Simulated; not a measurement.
Al (fcc), Σ9 (221) [1-10] symmetric tilt. One Si atom replaces one Al atom in a bicrystal of 28 atoms (one solute to 25 Å² of one boundary, a high coverage); atoms relaxed, cell held. Energies count from the site farthest from both boundaries, which lies only 4.7 Å away; negative means that the solute is drawn to the site. The cell is neutral. k-points: Γ-centred 4×11×2 mesh; occupations: Fermi-Dirac, 0.10 eV; spin polarisation not allowed. No spin-orbit coupling.

Sites tried, by distance from the nearest boundary plane (Å): 0.64, 0.64, 1.03, 1.96.

Does Si segregate by PBE, and with what energy at each site?

0.64 Å: -0.20 eV; 0.64 Å: -0.20 eV; 1.03 Å: -0.06 eV; 1.96 Å: -0.19 eV. The most favoured site tried binds it by 0.20 eV.
